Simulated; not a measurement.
The reference is SnO in the litharge type structure (space group P4/nmm, No. 129; a = 3.7927 Å, c = 4.7644 Å; layered, stacked along the Cartesian z axis). Axes: x, y, z lie along a, b, c of the conventional cell.

Calculations: unnamed code, r2SCAN+rVV10, PAW, cutoff 500 eV, no spin-orbit coupling, earlier PAW set.

Strains are applied to the cell and any free atomic positions relax; under biaxial strain the out-of-plane vector relaxes too; under stress the whole cell relaxes.

One change was made to it. Results:

The band gap stays zero; the shortest interatomic distance falls by 0.043 Å, from 2.216 Å to 2.173 Å.

What was done to the base?
A) uniaxial stress, 2 GPa compression along x
B) biaxial strain −0.73 %, plane normal [001], relaxed out of plane
C) tensor shear ε_yz = +1.38 %
D) biaxial strain +1.21 %, plane normal [001], relaxed out of plane

A, uniaxial stress, 2 GPa compression along x. For comparison, the shortest interatomic distance in the other runs: biaxial strain +1.21 %, plane normal [001], relaxed out of plane gives 2.228 Å; biaxial strain −0.73 %, plane normal [001], relaxed out of plane gives 2.209 Å; tensor shear ε_yz = +1.38 % gives 2.214 Å.

The mesh was chosen for an insulator and is coarse for the gapless case. Stability under load was not tested beyond the relaxation. The final runs are not spin-polarised. Gaps under 0.05 eV, about the width of the smearing, are given as zero. The zero gap is a miss of this level of theory: real SnO is a semiconductor with a small indirect gap.
